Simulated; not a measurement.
The parent structure is As in the A7 type structure (space group R-3m, No. 166; a = 3.7591 Å, c = 10.7349 Å (hexagonal axes); layered).

Computed with r2SCAN+rVV10 (PAW, without spin-orbit coupling), earlier PAW set.

For the base:

Volume per atom: 21.89 Å³

Now apply this change: full substitution As → Pb, then cell and atoms are relaxed.

Question: Estimate the effect on the volume per atom.

Answer: The volume per atom increases by 10.40 Å³ (21.89 Å³ → 32.29 Å³).

No phonon test of stability was made. Pb left the A7 type on relaxing: it ended in a rhombohedral cell with one atom, where each atom has six equal neighbours at 3.21 Å and the layers are gone. This is not the structure that Pb has at room temperature and ambient pressure.
